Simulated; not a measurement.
## MoS2, response to strain

Base system: MoS2 in the 3R-MoS2 type structure (space group R3m, No. 160; layered, stacked along the Cartesian z axis).

```yaml
crystal:
  lattice:
    - [1.57661, 0.91026, 5.99789]
    - [-1.57661, 0.91026, 5.99789]
    - [0.00000, -1.82051, 5.99789]
  atoms:
    - { symbol: Mo, position: [0.00002, 0.00002, 0.00002] }
    - { symbol: S, position: [0.75353, 0.75353, 0.75353] }
    - { symbol: S, position: [0.57975, 0.57975, 0.57975] }
```

Cartesian axes are those of the cell as printed.

Strains are applied to the cell and any free atomic positions relax; under biaxial strain the out-of-plane vector relaxes too; under stress the whole cell relaxes.

All numbers come from PBE-D3(BJ), PAW, 420 eV (scalar-relativistic without spin-orbit coupling), earlier PAW set.

Notes on the quantities. energy relative to the base: free energy F; pressure: mean of the normal stresses, compression positive.

| case | hole mass | band gap | energy relative to the base | pressure | shortest interatomic distance |
|---|---|---|---|---|---|
| base | 1.0 mₑ along k, 0.59 mₑ across (at T) | 0.77 eV | 0 meV/atom | 0.00 GPa | 239.9 pm |
| biaxial strain −4.13 %, plane normal [001], relaxed out of plane | 0.76 mₑ along k, 1.2 mₑ across (at T) | 0.94 eV | +56 meV/atom | 8.96 GPa | 237.4 pm |
| biaxial strain −3.33 %, plane normal [001], relaxed out of plane | 0.80 mₑ along k, 1.00 mₑ across (at T) | 0.90 eV | +36 meV/atom | 7.02 GPa | 237.9 pm |
| biaxial strain −1.86 %, plane normal [001], relaxed out of plane | 0.87 mₑ along k, 0.77 mₑ across (at T) | 0.83 eV | +11 meV/atom | 3.72 GPa | 238.7 pm |
| isotropic strain −2.53 % | 1.0 mₑ along k, 0.58 mₑ across (at T) | 0.59 eV | +26 meV/atom | 7.03 GPa | 237.8 pm |
| isotropic strain −1.37 % | 1.00 mₑ along k, 0.59 mₑ across (at T) | 0.68 eV | +7.3 meV/atom | 3.50 GPa | 238.8 pm |
| isotropic strain −1.00 % | 1.00 mₑ along k, 0.59 mₑ across (at T) | 0.70 eV | +3.8 meV/atom | 2.49 GPa | 239.1 pm |
| uniaxial strain ε_xx = −5.94 % | 1.2 mₑ along x, 0.57 mₑ along y, 0.89 mₑ along z (at T) | 0.78 eV | +52 meV/atom | 7.34 GPa | 236.6 pm |
| uniaxial stress, 5 GPa compression along z | 1.7 mₑ along k, 0.33 mₑ across (at T) | 0.45 eV | +14 meV/atom | – | 239.3 pm |
| tensor shear ε_yz = +3.15 % | 0.66 mₑ along x, 0.54 mₑ along y, 1.0 mₑ along z (at T) | 0.74 eV | +6.0 meV/atom | 0.37 GPa | 239.1 pm |

Effective masses come from finite differences of ±0.01 Å⁻¹. Along k means along the line from Γ to the band edge. Semilocal Kohn–Sham gaps tend to fall short of experiment. Stability under load was not tested beyond the relaxation.
